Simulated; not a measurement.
Na3SbSe4 (I-43m, No. 217, 8 atoms in the cell; start COD 7222865) was calculated with HSE06+SOC (plane waves, PAW).

Run with plane-wave cutoff 460 eV, 4×4×4 k mesh, Fermi–Dirac smearing 0.01 eV, PAW data made under PBE.

Cell (measured lattice):

Space group I-43m (No. 217); a = 7.5010 Å, b = 7.5010 Å, c = 7.5010 Å, α = 90.00°, β = 90.00°, γ = 90.00°

```json
[
 {"atom": "Sb", "site": "2a", "symmetry": "-43m", "x": "0.0000", "y": "0.0000", "z": "0.0000"},
 {"atom": "Se", "site": "8c", "symmetry": ".3m", "x": "0.1902", "y": "0.1902", "z": "0.1902"},
 {"atom": "Na", "site": "6b", "symmetry": "-42.m", "x": "0.0000", "y": "0.0000", "z": "0.5000"}
]
```
(The calculation used a cell of 8 atoms; values per cell refer to that cell.)

Question: What does this level give for the band gap and Γ–Γ gap?

Answer: 
- band gap = 2.08 eV (direct)
- Γ–Γ gap = 2.75 eV

Note: the file's cell can be that of a phase stable at another temperature; cell and atoms aren't relaxed at this level (largest force component 0.08 eV/Å, pressure 0.5 GPa).

Computed values are for the static lattice.

Computing time: roughly 70 core-minutes.
